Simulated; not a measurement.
**Convergence test for a (001) slab of N2 (cut from a parent of space group no. 205; 8 atoms in the cell)**

```
N
1.0
    5.56052     0.00000     0.00000
    0.00000     5.56052     0.00000
    0.00000     0.00000    19.41860
N
8
Direct
  0.06937   0.05822   0.59356
  0.93581   0.94443   0.55206
  0.44972   0.93745   0.44337
  0.55624   0.05510   0.41354
  0.55719   0.43633   0.55521
  0.43701   0.55366   0.59044
  0.93366   0.56311   0.40926
  0.06099   0.45171   0.44257
```

Computed with revPBE, PAW files made with PBE (plane waves).

The starting cell comes from a database of computed structures (which also holds hypothetical and non-ambient phases and stackings), without a prior relaxation at this level. The slab is cut from that crystal, and its faces are unrelaxed. Its atoms were displaced at random. Spin polarisation is off, though cut faces can carry moments; a gap of a slab can lie between surface states. In the base run, forces exceed 1 eV/Å.

Held fixed: basis.ecutwfc = 420 eV; kpoints.mp_grid.grid = 5 5 1; hamiltonian.xc = revpbe; hamiltonian.pseudopotentials = {kind: paw} (an earlier, softer set of the program's PAW files); scf.occupations.method = gaussian; scf.occupations.width = 0.1 eV.

ΔF is the free energy per atom less that of the last row (28.0).

```json
[
 {"vacuum between outermost atoms (Å)": "3.0", "ΔF (meV/atom)": "0.57", "largest force (eV/Å)": "12.996", "gap on the mesh (eV)": "6.214", "plane waves": "3977", "iterations": "11"},
 {"vacuum between outermost atoms (Å)": "4.0", "ΔF (meV/atom)": "-0.59", "largest force (eV/Å)": "12.988", "gap on the mesh (eV)": "6.221", "plane waves": "4573", "iterations": "12"},
 {"vacuum between outermost atoms (Å)": "5.0", "ΔF (meV/atom)": "-0.19", "largest force (eV/Å)": "12.987", "gap on the mesh (eV)": "6.224", "plane waves": "5177", "iterations": "12"},
 {"vacuum between outermost atoms (Å)": "6.0", "ΔF (meV/atom)": "-0.05", "largest force (eV/Å)": "12.987", "gap on the mesh (eV)": "6.225", "plane waves": "5821", "iterations": "11"},
 {"vacuum between outermost atoms (Å)": "8.0", "ΔF (meV/atom)": "-0.02", "largest force (eV/Å)": "12.987", "gap on the mesh (eV)": "6.225", "plane waves": "7043", "iterations": "11"},
 {"vacuum between outermost atoms (Å)": "10.0", "ΔF (meV/atom)": "0.00", "largest force (eV/Å)": "12.987", "gap on the mesh (eV)": "6.225", "plane waves": "8233", "iterations": "11"},
 {"vacuum between outermost atoms (Å)": "12.0", "ΔF (meV/atom)": "0.01", "largest force (eV/Å)": "12.987", "gap on the mesh (eV)": "6.225", "plane waves": "9409", "iterations": "10"},
 {"vacuum between outermost atoms (Å)": "15.0", "ΔF (meV/atom)": "0.00", "largest force (eV/Å)": "12.987", "gap on the mesh (eV)": "6.225", "plane waves": "11251", "iterations": "10"},
 {"vacuum between outermost atoms (Å)": "15.8", "ΔF (meV/atom)": "-0.03", "largest force (eV/Å)": "12.987", "gap on the mesh (eV)": "6.225", "plane waves": "11805", "iterations": "10"},
 {"vacuum between outermost atoms (Å)": "18.0", "ΔF (meV/atom)": "0.03", "largest force (eV/Å)": "12.987", "gap on the mesh (eV)": "6.225", "plane waves": "13069", "iterations": "10"},
 {"vacuum between outermost atoms (Å)": "22.0", "ΔF (meV/atom)": "0.01", "largest force (eV/Å)": "12.987", "gap on the mesh (eV)": "6.225", "plane waves": "15505", "iterations": "9"},
 {"vacuum between outermost atoms (Å)": "28.0", "ΔF (meV/atom)": "0.00", "largest force (eV/Å)": "12.987", "gap on the mesh (eV)": "6.225", "plane waves": "19149", "iterations": "9"}
]
```

Gap on the mesh within 0.01 eV of the last row: from vacuum between outermost atoms (Å) = 4.0 on; the one before it is off by 0.011 eV. The value it settles on is 6.225 eV at this level of theory and with the other settings as held.

Gaps are taken between levels on the mesh.

Keys are those of the program.
